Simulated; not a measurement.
Start from SnTe in the rock salt structure (space group Fm-3m, No. 225; a = 6.4093 Å). Axes: x, y, z lie along the cube axes.

(Cell as relaxed with PBE.)

Levels (PAW, earlier PAW set): PBE (420 eV, no spin-orbit coupling); r2SCAN (500 eV, without spin-orbit coupling).

Each level relaxes its own structure.

```tsv
base	PBE	r2SCAN
volume per atom	32.91 Å³	32.33 Å³
lattice parameter a	6.409 Å	6.371 Å
band gap	0.05 eV	0.13 eV
```

Modification: biaxial strain +0.92 %, plane normal [111], relaxed out of plane (Cartesian); in-plane vectors clamped, the third vector and the atoms free.

```json
[
 {"quantity": "volume per atom", "PBE": "33.23 Å³", "r2SCAN": "32.64 Å³"},
 {"quantity": "pressure (mean of the normal stresses, compression positive)", "PBE": "-0.4 GPa", "r2SCAN": "-0.4 GPa"},
 {"quantity": "energy relative to the base (free energy F)", "PBE": "+1.1 meV/atom", "r2SCAN": "+1.2 meV/atom"}
]
```

PBE's volume per atom lies 0.59 Å³ above r2SCAN's (1.8 %); the two agree on the pressure. Neither level is exact; r2SCAN is the comparison here, not a measurement.

Spin-orbit coupling, missing from the scalar runs, can matter with Te. No phonon test of stability was made. The final runs are not spin-polarised. A zero or small gap of SnTe can be the functional's error rather than a property of the material.
